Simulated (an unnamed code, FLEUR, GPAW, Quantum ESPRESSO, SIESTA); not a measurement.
**One structure in several programs: BaTiO3 (P1, 5 atoms in the cell)**

Self-consistent single point, at a second geometry (atoms moved at random). First geometry:

```yaml
crystal:
  lattice:
    - [4.06940, 0.00000, 0.00000]
    - [0.00000, 4.06940, 0.00000]
    - [0.00000, 0.00000, 4.06940]
  atoms:
    - { symbol: Ba, position: [0.50000, 0.50000, 0.50000] }
    - { symbol: Ti, position: [0.00000, 0.00000, 0.00000] }
    - { symbol: O, position: [0.50000, 0.00000, 0.00000] }
    - { symbol: O, position: [0.00000, 0.50000, 0.00000] }
    - { symbol: O, position: [0.00000, 0.00000, 0.50000] }
```

Second geometry:
```
BaTiO3
1.0
    4.06940     0.00000     0.00000
    0.00000     4.06940     0.00000
    0.00000     0.00000     4.06940
Ba Ti O
1 1 3
Direct
  0.47466   0.50194   0.50238
  0.00239   0.99356   0.00819
  0.51066   0.00475   0.99952
  0.00720   0.50599   0.99205
  0.00508   0.99377   0.49785
```

Shared settings, as the unnamed code writes them: kpoints.mp_grid.grid = 4 4 4; scf.occupations.method = fixed. Potentials and cutoffs stand in the table.

```tsv
code	model	ΔF from the first geometry (meV/atom)	pressure (GPa)	largest force (eV/Å)	gap on the mesh (eV)	cutoff
GPAW	PBE, GPAW PAW datasets PBE (gpaw-data 1.0.1)	6.5	–	0.648	1.731	950 eV
FLEUR	PBE, all-electron FLAPW (FLEUR), scalar-relativistic valence	6.0	–	–	1.735	Kmax 4.6 1/bohr
Quantum ESPRESSO	PBE, PseudoDojo standard norm-conserving (PBE) pseudopotentials	5.7	-5.27	0.662	1.766	85 Ry
unnamed code	PBE, default PAW files	5.7	-5.42	0.666	1.751	default
SIESTA	GGA PBE, numerical atomic orbitals DZP, PseudoDojo PBE standard norm-conserving potentials (rewritten from UPF to PSML)	9.4	-3.04	0.895	1.672	grid 300 Ry
```

Size of the force on each atom (eV/Å): Sizes of forces hide their directions.

```json
[
 {"code": "GPAW", "Ba1": "0.648", "Ti2": "0.647", "O3": "0.083", "O4": "0.194", "O5": "0.419"},
 {"code": "Quantum ESPRESSO", "Ba1": "0.602", "Ti2": "0.662", "O3": "0.076", "O4": "0.207", "O5": "0.434"},
 {"code": "unnamed code", "Ba1": "0.604", "Ti2": "0.666", "O3": "0.076", "O4": "0.202", "O5": "0.433"},
 {"code": "SIESTA", "Ba1": "0.895", "Ti2": "0.761", "O3": "0.083", "O4": "0.252", "O5": "0.466"}
]
```

A dash marks a value that a program does not give, or that is left out as unsure.

Gaps are read on the mesh.

The spread over the programs that give each value: ΔF from the first geometry within 3.7 meV/atom; pressure within 2.38 GPa; largest force within 0.247 eV/Å; gap on the mesh within 0.094 eV.

SIESTA uses small atom-centred bases, whose incompleteness enters pressures, forces and empty levels differently from a plane-wave cutoff. FLEUR treats all electrons, but the usual bases taken here (sphere radii, linearisation, local orbitals, empty states) were not tested for convergence, so the values are no reference for the others. The unnamed code's pressure is given at a fixed set of plane waves, as the other plane-wave codes print theirs; with its correction for the finite basis it is -4.89 GPa (the shift of 0.52 GPa shows how far the cutoff is from converged). The pressure of GPAW is left out: its cutoff lies under the one at which its stress was checked. In the pressure, SIESTA (by 2.30) lies more than 1 GPa from the median of the plane-wave programs. In the force vectors, SIESTA (by 0.294) lies more than 0.08 eV/Å from the median of the plane-wave programs.

The starting cell comes from a database of computed structures (which also holds hypothetical and non-ambient phases and stackings), without a prior relaxation at this level. Its lattice was rescaled by a random factor within 2.5 % of one. For this run, on top of that: atoms moved at random.

Left out of this page: ABINIT (with a known weakness of the program); CP2K (unsound by tests on forces, stress, charge or solver warnings).

Keys are those of the unnamed code.
